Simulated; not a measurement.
The parent structure is Eu in the bcc (W type) structure (space group Im-3m, No. 229; a = 4.2330 Å; ferromagnetic).

The values are results of PBEsol, scalar-relativistic without spin-orbit coupling, earlier PAW set, not measurements.

One change was made to it. Results:

The magnetic state is still ferromagnetic; the shortest interatomic distance drops by 0.334 Å, from 3.666 Å to 3.332 Å; the density increases by 2.21 g/cm³, from 6.65 g/cm³ to 8.86 g/cm³; the largest site moment shrinks by 0.096 μB to 6.87 μB.

Which of these changes matches the shifts?
(A) pressure 0.3 GPa
(B) pressure 7.5 GPa
(C) pressure −1 GPa
(D) pressure −2 GPa

B, pressure 7.5 GPa. For comparison, the shortest interatomic distance in the other runs: pressure −2 GPa gives 3.876 Å; pressure −1 GPa gives 3.751 Å; pressure 0.3 GPa gives 3.644 Å.

Other magnetic orders, which the real material may have, were not ruled out. The state of the 4f shell was not checked for lower solutions. Load acts through the strain it causes; cell and atoms are relaxed under it. Stability against distortions was not tested. Competing high-pressure phases were not computed.
